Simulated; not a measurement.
# WS2 (1×1) on BP-ML (1×1), started at parallel, no shift (WS2 trigonal-prismatic (1H); BP-ML is planar boron phosphide; facing S atop P, held by symmetry; BP-ML a predicted or substrate-bound sheet, here free; layers strained to one cell)

Levels used, each named beside its values: PBE+D3(BJ) (plane waves to 420 eV, PAW); PBE+D3(BJ) with spin-orbit coupling (plane waves to 420 eV, PAW); HSE06 (plane waves to 420 eV, PAW). Geometries and values that name no level are of the first. Values not marked SOC have no spin–orbit coupling. Its k-point mesh 12×12×1, Fermi–Dirac width 0.01 eV. HSE06 ran on meshes of its own (9×9×1); its edges and gaps are taken over the mesh and over extra points off it, mostly where PBE has its edges. A dipole correction is on.

* **gap between facing atomic planes**: 3.52 Å
* **step of the vacuum level across the stack (top less bottom)**: +0.06 eV
* **in-plane strain of WS2 against the same sheet relaxed alone**: +1.5 %
* **interaction energy of the frozen layers**: -20.1 meV/Å²
* **interaction energy without the D3 term at this geometry**: +4.2 meV/Å²
* **PBE gap over the mesh and listed points off it**: 0.83 eV, direct
* **valence and conduction edges under the vacuum level of the lower face**: 5.12 and 4.29 eV
* **HSE06 gap at the same geometry**: 1.25 eV
* **PBE+SOC gap at the same geometry**: 0.83 eV
* **valence and conduction offsets, upper less lower, from the shift of the potential inside the sheets**: -0.49 and +0.28 eV
* **pair of offsets from the separate layers' vacuum levels**: -0.58 and +0.18 eV
* **alignment**: type I (straddling)

```
CELL_PARAMETERS angstrom
      3.20577     0.00000     0.00000
     -1.60289     2.77628     0.00000
      0.00000     0.00000    24.49000
ATOMIC_POSITIONS crystal
  B  0.33333 0.66667 0.36345
  P  0.66667 0.33333 0.36365
  S  0.66667 0.33333 0.50737
  W  0.33333 0.66667 0.57100
  S  0.66667 0.33333 0.63470
```
